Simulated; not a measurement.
Base system: WSe₂ in the 2H-MoS2 type structure (space group P6_3/mmc, No. 194; a = 3.300 Å, c = 13.151 Å; layered, stacked along the Cartesian z axis). Axes: x lies along a and z along c of the hexagonal cell.

Computed with r2SCAN+rVV10, scalar-relativistic without spin-orbit coupling.

Strains are applied to the cell and any free atomic positions relax; under biaxial strain the out-of-plane vector relaxes too.

One change was made to it. Results:

```json
[
 {"quantity": "hole mass", "base": "0.96 mₑ along c, 0.77 mₑ across (at Γ)", "after": "1.1 mₑ out of plane, 0.50 mₑ in plane (at K)"},
 {"quantity": "gap character", "base": "indirect, Γ → a point on the line from Γ to K", "after": "indirect, K → the same point on the line from Γ to K"},
 {"quantity": "band gap", "base": "1.12 eV", "after": "1.09 eV"}
]
```

Which of these changes matches the shifts?
A. biaxial strain −1.83 %, plane normal [001], relaxed out of plane
B. isotropic strain +1.22 %
C. biaxial strain −4.25 %, plane normal [001], relaxed out of plane
D. biaxial strain −1.55 %, plane normal [001], relaxed out of plane
E. biaxial strain −0.64 %, plane normal [001], relaxed out of plane

C, biaxial strain −4.25 %, plane normal [001], relaxed out of plane. For comparison, the band gap in the other runs: biaxial strain −0.64 %, plane normal [001], relaxed out of plane gives 1.14 eV; biaxial strain −1.55 %, plane normal [001], relaxed out of plane gives 1.18 eV; isotropic strain +1.22 % gives 1.16 eV; biaxial strain −1.83 %, plane normal [001], relaxed out of plane gives 1.19 eV.

Spin-orbit coupling, missing from these runs, splits the valence band at K and lifts its top relative to Γ, so it can change which of the two is the band edge. Effective masses come from finite differences of ±0.01 Å⁻¹. Whether these cells are dynamically stable was not tested.
